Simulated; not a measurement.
Reference: C (Fd-3m), PBE, rigid bands (plane waves, PAW, scalar-relativistic); axes and stresses refer to this cell.

```yaml
crystal:
  lattice:
    - [0.00000, 1.77690, 1.77690]
    - [1.77690, 0.00000, 1.77690]
    - [1.77690, 1.77690, 0.00000]
  atoms:
    - { symbol: C, position: [0.00000, 0.00000, 0.00000] }
    - { symbol: C, position: [0.25000, 0.25000, 0.25000] }
```

- electron conductivity mass = 0.41 mₑ
- Seebeck coefficient, n-type 1e19 cm⁻³ = -365 μV/K
- Seebeck coefficient, p-type 1e19 cm⁻³ = 335 μV/K

Task: After one change the values are electron conductivity mass 0.40 mₑ; Seebeck coefficient, n-type 1e19 cm⁻³ -269 μV/K; Seebeck coefficient, p-type 1e19 cm⁻³ 172 μV/K. Name the change that produced these shifts.
A) biaxial stress in (111) of 11 GPa (compression positive)
B) hydrostatic pressure of -11 GPa (compression positive)
C) uniaxial stress along [001] of 55 GPa (compression positive)
D) biaxial stress in (111) of 33 GPa (compression positive)

Result: C, uniaxial stress along [001] of 55 GPa (compression positive)

Masses are for dilute carriers at 300 K, harmonic means over directions unless an axis is named. Seebeck coefficients are for the stated density at 300 K, with one relaxation time for all states and whether or not that doping can be reached. Spin-orbit coupling is left out unless a row names it. Stresses and pressures are the targets of the relaxation.  The structure type is held under load, also where the real crystal would transform.
